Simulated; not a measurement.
Terminations of the (111) surface of fcc Al, measured from the surface 'clean 1x1'. Atoms come from or go to: Ag: fcc Ag, Al: fcc Al, Co: hcp Co, ferromagnetic, Cu: fcc Cu, Ga: alpha gallium, Ir: fcc Ir, Mg: hcp Mg, Ni: fcc Ni, ferromagnetic, Ru: hcp Ru, Sn: beta tin, Zr: hcp Zr. ΔE is the energy of forming the row's surface from that one (negative: more stable at these reservoirs); the vacuum level's shift is aligned on the shared bottom. No zero-point or thermal terms. These are constructed structures in small cells; real faces may alloy, dewet or reconstruct in larger ones, and not all known structures of the face are among them. Slabs of about 12 Å, Fermi-Dirac smearing of 0.1 eV. Bottom of the slabs: a bare face, its two planes held. Relaxed from the named starts with such symmetry as they have, on meshes of like density; energies extrapolated to zero smearing; spin only where a row says so; no spin-orbit coupling, no U. Brackets mark spin-polarised runs, whose order is one that fits the cell. A dash marks a value that is undefined for that row (no clear gap, or no work function of a gapped slab) or was not read reliably on its mesh.

The numbers are results of PBE (plane waves to 420 eV, PAW), not measurements.

```
surface                                                                atoms added per 1x1  ΔE per 1x1 (eV)  shift of the vacuum level (eV)  work function (eV)
---------------------------------------------------------------------  -------------------  ---------------  ------------------------------  ------------------
a pseudomorphic layer of Sn in the host's stacking                                   +1 Sn             0.51                           -0.20                3.90
a pseudomorphic layer of Zr in the other hollow                                      +1 Zr             0.50                            0.86                4.85
a pseudomorphic layer of Mg in the other hollow                                      +1 Mg             0.08                           -0.34                3.66
a pseudomorphic layer of Ru in the other hollow                                      +1 Ru             0.46                            0.90                4.96
a pseudomorphic layer of Ir in the host's stacking                                   +1 Ir                …                            0.94                4.99
a layer of Ni in place of the third plane [spin start, no net moment]         -1 Al, +1 Ni                …                            0.25                4.12
a layer of Co in place of the third plane [spin, 0.5 μB a cell]               -1 Al, +1 Co            -0.61                            0.21                4.14
a pseudomorphic layer of Ag in the host's stacking                                   +1 Ag            -0.11                            0.51                4.56
a layer of Ga in place of the second plane                                    -1 Al, +1 Ga             0.05                           -0.04                3.97
a layer of Ru in place of the third plane                                     -1 Al, +1 Ru            -0.88                            0.11                4.09
a pseudomorphic layer of Cu in the host's stacking                                   +1 Cu             0.11                            0.50                4.57
a layer of Ir in place of the third plane                                     -1 Al, +1 Ir                …                            0.14                4.07
```

**Question.** Some entries are withheld; supply them.

**Answer.** 
- a pseudomorphic layer of Ir in the host's stacking, ΔE per 1x1 (eV): -0.32
- a layer of Ni in place of the third plane [spin start, no net moment], ΔE per 1x1 (eV): -0.90
- a layer of Ir in place of the third plane, ΔE per 1x1 (eV): -1.33
